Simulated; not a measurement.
TaN, response to strain

Consider TaN in the rock salt structure (space group Fm-3m, No. 225; a = 4.4170 Å). Axes: x, y, z lie along the cube axes.

Strains are applied to the cell and any free atomic positions relax; under biaxial strain the out-of-plane vector relaxes too.

Method: PBE/PAW, no spin-orbit coupling.

Candidates:
(a) uniaxial strain ε_zz = −1.31 %
(b) biaxial strain +0.36 %, plane normal [001], relaxed out of plane
(c) strain tensor (xx, yy, zz, yz, xz, xy) = (+0.64, +1.80, −0.83, +0.31, −0.43, +1.24) %
(d) biaxial strain −1.08 %, plane normal [001], relaxed out of plane
(e) tensor shear ε_xz = −1.56 %

Notes on the quantities. energy relative to the base: free energy F.

Task: Order them by energy relative to the base, highest first.

Result: (c) strain tensor (xx, yy, zz, yz, xz, xy) = (+0.64, +1.80, −0.83, +0.31, −0.43, +1.24) % (+9.7 meV/atom), (d) biaxial strain −1.08 %, plane normal [001], relaxed out of plane (+6.5 meV/atom), (a) uniaxial strain ε_zz = −1.31 % (+4.3 meV/atom), (e) tensor shear ε_xz = −1.56 % (+1.8 meV/atom), (b) biaxial strain +0.36 %, plane normal [001], relaxed out of plane (+0.7 meV/atom)

Without a gap, meshes like the base's 18×18×18 leave anisotropic stresses uncertain by several tenths of a GPa, and small strain energies with them. No phonon test of stability was made. All final runs are without spin polarisation. This is not the structure that TaN has at room temperature and ambient pressure.
